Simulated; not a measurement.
Start from TlBr in the CsCl type structure (space group Pm-3m, No. 221).

```
CELL_PARAMETERS angstrom
      3.91453     0.00000     0.00000
      0.00000     3.91453     0.00000
      0.00000     0.00000     3.91453
ATOMIC_POSITIONS crystal
  Tl 0.00000 0.00000 0.00000
  Br 0.50000 0.50000 0.50000
```

Cartesian axes are those of the cell as printed.

Calculations: Kohn–Sham DFT with the PBEsol functional, run with PAW and 420 eV plane waves, without spin-orbit coupling.

It is then changed as follows: the cell is stretched by 3.00 % along z with no lateral relaxation; the atoms relax in the strained cell.

Task: Predict the stress tensor and what it implies for the stiffness.

Result: Stress of the strained cell less that of the base (GPa, compression positive):
```
  -0.50    0.00    0.00
   0.00   -0.50    0.00
   0.00    0.00   -1.22
```

Then −Δσ_ii/ε with ε = 0.0300 gives secant stiffness values (nonlinear terms included at this strain): C33 ≈ 41 GPa, C13 ≈ 17 GPa and C23 ≈ 17 GPa.

Whether these cells are dynamically stable was not tested.
